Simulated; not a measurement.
ZnSiP2, response to strain

The reference is ZnSiP2 in the chalcopyrite structure (space group I-42d, No. 122).

```xyz
8
Lattice="-2.6765 2.6765 5.2226 2.6765 -2.6765 5.2226 2.6765 2.6765 -5.2226" Properties=species:S:1:pos:R:3 pbc="T T T"
Zn     0.0000     0.0000     0.0000
Zn     0.0000     2.6765     2.6113
Si     0.0000     0.0000     5.2226
Si     2.6765     0.0000     2.6113
P      1.2604     1.3383     6.5282
P      1.3383    -1.2604     3.9169
P      1.4162     1.3383     1.3056
P      1.3383     3.9369    -1.3056
```

Cartesian axes are those of the cell as printed.

Strains are applied to the cell and any free atomic positions relax.

Level of theory: PBEsol/PAW, scalar-relativistic without spin-orbit coupling.

Computed cases, in order: uniaxial strain ε_xx = −3.00 %; uniaxial strain ε_xx = −2.25 %; uniaxial strain ε_xx = −1.50 %; uniaxial strain ε_xx = −0.75 %; the unstrained base.

### Question
Between which two neighbouring cases does the gap turn between direct and indirect?

### Answer
Between uniaxial strain ε_xx = −1.50 % (1.17 eV, indirect, Γ → X–F₂ (33 % along)) and uniaxial strain ε_xx = −0.75 % (1.17 eV, direct at Γ). The whole series: uniaxial strain ε_xx = −3.00 %: 1.06 eV, indirect, Γ → X–F₂ (33 % along); uniaxial strain ε_xx = −2.25 %: 1.14 eV, indirect, Γ → X–F₂ (33 % along); uniaxial strain ε_xx = −1.50 %: 1.17 eV, indirect, Γ → X–F₂ (33 % along); uniaxial strain ε_xx = −0.75 %: 1.17 eV, direct at Γ; the unstrained base: 1.16 eV, direct at Γ.

No phonon test of stability was made. Labels are those of the standard path for the cell's own space group.
